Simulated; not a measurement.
The slab is wurtzite AlN(10-10), 3x2 cell, 3 double layers, lowest double layer fixed; cell 9.3 x 10.0 Å; about 6 Å thick over its heavy atoms, 24 atoms held. Level of theory: PBE-D3(BJ) (plane waves to 420 eV, PAW). Sampling: 1x1x1 k points. The slab states were run without spin polarisation. Slab thickness, cell and mesh are as stated and are not converged limits. All energies are electronic energies at 0 K, without vibrations. Relaxed states are local minima reached from one prepared geometry each.

Two relaxed structures of one slab with two H atoms; only some of the atoms are listed. First:

| atom | x (Å) | y (Å) | z (Å) |
|---|---|---|---|
| N(0) | 0.004 | 1.874 | 7.233 |
| Al(2) | 1.566 | 2.443 | 6.437 |
| N(3) | 1.555 | 4.339 | 6.361 |
| Al(13) | 0.004 | 5.062 | 7.062 |
| Al(14) | 1.551 | 7.412 | 6.454 |
| Al(16) | 1.553 | 4.958 | 4.513 |
| N(27) | 4.668 | 4.337 | 6.360 |
| N(36) | 3.112 | 6.840 | 7.218 |
| Al(37) | 3.111 | 5.084 | 6.981 |
| Al(38) | 4.668 | 7.417 | 6.450 |
| Al(40) | 4.668 | 4.956 | 4.501 |
| Al(50) | -1.557 | 2.443 | 6.436 |
| N(51) | -1.547 | 4.339 | 6.359 |
| H(a0) | 0.002 | 3.532 | 8.584 |
| H(a1) | 0.001 | 4.235 | 8.948 |

Second:

```csv
atom,x (Å),y (Å),z (Å)
N(0),0.007,1.862,7.207
Al(2),1.554,2.469,6.438
N(3),1.578,4.362,6.360
Al(13),0.021,5.067,7.001
Al(14),1.522,7.408,6.400
Al(16),1.578,4.942,4.534
N(27),4.650,4.362,6.363
N(36),3.114,6.826,7.220
Al(37),3.113,4.890,7.345
Al(38),4.707,7.409,6.400
Al(40),4.649,4.942,4.535
Al(50),-1.550,2.444,6.447
N(51),-1.550,4.344,6.374
H(a0),3.109,4.567,8.911
H(a1),3.112,7.108,8.207
```

Which covalent bonds form or break between them, and what is the energy change?


| pair | first (Å) | second (Å) | change |
|---|---|---|---|
| N(36)-H(a1) | 4.41 | 1.03 | forms |
| Al(37)-H(a0) | 3.83 | 1.60 | forms |
| H(a0)-H(a1) | 0.79 | 2.64 | breaks |
The H2 molecule also leaves Al(13), above which it was adsorbed in the first structure.
Energy change -1.31 eV.
